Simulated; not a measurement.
**Element substitutions in BAs**

Consider BAs in the zinc blende structure (space group F-43m, No. 216; a = 4.809 Å).

Each row replaces one element on all its sites; cell and atoms are relaxed.

Levels (PAW): PBE (420 eV, without spin-orbit coupling); PBEsol (420 eV, scalar-relativistic without spin-orbit coupling).

The base cell above is that of PBE; each level relaxes its own structures.

| case | volume per atom, PBE | volume per atom, PBEsol |
|---|---|---|
| As → Au | 15.46 Å³ | 14.89 Å³ |
| As → P | 11.76 Å³ | 11.54 Å³ |
| As → Ga | 15.09 Å³ | 14.55 Å³ |

PBE lies above PBEsol in every row, by 0.22 Å³ to 0.56 Å³. They put the cases in the same order.

Stability against distortions was not tested. As relaxed here, AuB and GaB are hypothetical phases, not in the database extracts checked. All final runs are without spin polarisation.
